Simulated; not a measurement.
Unnamed-code run on a (110) slab of ZnS (cut from a parent of space group no. 216; 12 atoms in the cell): self-consistent single point.

Level of theory: PBE (plane waves, PAW; the unnamed code).

```xyz
12
Lattice="5.4371 0.0000 0.0000 0.0000 3.8446 0.0000 0.0000 0.0000 23.6114" Properties=species:S:1:pos:R:3 pbc="T T T"
S      1.3593     0.9611     7.0000
S      4.0778     2.8834     8.9223
S      1.3593     0.9611    10.8446
S      4.0778     2.8834    12.7669
S      1.3593     0.9611    14.6891
S      4.0778     2.8834    16.6114
Zn     0.0000     0.9611     8.9223
Zn     2.7185     2.8834     7.0000
Zn     0.0000     0.9611    12.7669
Zn     2.7185     2.8834    10.8446
Zn     0.0000     0.9611    16.6114
Zn     2.7185     2.8834    14.6891
```

Reference input (self-consistent single point, DFT, PBE, plane waves, default PAW files): basis.ecutwfc = 420 eV; kpoints.mp_grid.grid = 3 5 1; hamiltonian.xc = pbe; hamiltonian.pseudopotentials = {kind: paw} (the program's default PAW files); scf.occupations.method = fermi_dirac; scf.occupations.width = 0.02 eV. This run's input differs from it in these lines:

Unnamed-code input:
```diff
@@ -19,3 +19,3 @@
 basis:
-  ecutwfc: 420.0
+  ecutwfc: 840.0
 kpoints:
```

Output, abridged:

```
SCF iter   1: F=—  HF=-25334.378060 eV  |F-HF|=—  |Δ(HF+E_count)|=         —  Δρ=9.39e-4  dr2=2.45e-2  ethr=1.77e-3  ⟨swp⟩=8.2  Hψ=2009  notcnv=0  defer=6
all-band conjugate gradients solve this SCF's bands
preconditioner: auto → Resta (q_TF=auto, 2.118 Å⁻¹)
SCF iter   2: F=—  HF=-25334.376026 eV  |F-HF|=—  |Δ(HF+E_count)|=   2.03e-3  Δρ=4.74e-4  dr2=1.51e-3  ethr=2.26e-5  ⟨swp⟩=3.2  Hψ=734  notcnv=0  defer=35
   [... lines left out ...]
SCF iter   5: F=—  HF=-25334.376327 eV  |F-HF|=—  |Δ(HF+E_count)|=   5.79e-6  Δρ=3.81e-5  dr2=8.43e-6  ethr=7.56e-8  ⟨swp⟩=2.0  Hψ=647  notcnv=0  defer=35
SCF iter   6: F=—  HF=-25334.376334 eV  |F-HF|=—  |Δ(HF+E_count)|=   6.71e-6  Δρ=9.07e-6  dr2=5.39e-7  ethr=7.80e-9  ⟨swp⟩=2.0  Hψ=678  notcnv=0  defer=35
SCF iter   7: F=—  HF=-25334.376334 eV  |F-HF|=—  |Δ(HF+E_count)|=   4.32e-7  Δρ=7.45e-6  dr2=1.86e-7  ethr=9.26e-11  ⟨swp⟩=16.0  Hψ=2526  notcnv=0
SCF iter   8: F=-25334.376334 eV  HF=-25334.376334 eV  |F-HF|=2.56e-8  |Δ(HF+E_count)|=   6.52e-8  Δρ=2.63e-6  dr2=2.73e-8  ethr=9.26e-11  ⟨swp⟩=5.8  Hψ=1707  notcnv=0
SCF 1 converged in 8 iterations: F = -25334.376334 eV  dr2 = 2.73e-8
Free energy (F): -25334.376334 eV
Internal energy: -25334.376334 eV  (E = F + TS)
E sigma→0 (E₀):  -25334.376334 eV
Fermi energy:    0.736523 eV
--- Forces (eV/Å), atoms counted from 1 ---
  atom   1  S      0.68141275    -0.00000000    -0.83438687
  atom   2  S      0.34913286     0.00000000    -0.37249807
  atom   3  S      0.02453834     0.00000000     0.16043196
  atom   4  S      0.02453834     0.00000000    -0.16043196
  atom   5  S      0.34913286     0.00000000     0.37249807
  atom   6  S      0.68141275    -0.00000000     0.83438687
  atom   7  Zn     0.22748845     0.00000000    -0.06931817
  atom   8  Zn    -1.19331554     0.00000000     1.12000730
  atom   9  Zn    -0.08925727    -0.00000000    -0.06430962
   [... lines left out ...]
  atom  12  Zn     0.22748845     0.00000000     0.06931817
--- Stress (GPa, compression-positive) ---
       -0.848478       0.000000       0.000000
        0.000000      -0.764901       0.000000
        0.000000       0.000000      -0.204363
  P = ⅓ Tr σ = -0.6059 GPa (-6.059 kbar)
  The stress holds the Pulay correction. Without it, at fixed plane waves, as pw.x and ABINIT print it: P = -0.6063 GPa
```

The run converged in 8 iterations. Against the reference run the free energy drops by 1.6 meV/atom, the largest force hardly changes (1.636 to 1.637 eV/Å) and the gap on the mesh moves little (1.591 to 1.592 eV).

The starting cell has typed, rounded lattice constants, without a prior relaxation at this level. The slab is cut from that crystal, and its faces are unrelaxed. Its lattice was rescaled by up to half a per cent. Spin polarisation is off, though cut faces can carry moments; a gap of a slab can lie between surface states. Forces in this geometry exceed 1 eV/Å.

Cost on one core of a shared machine: roughly 50 s.
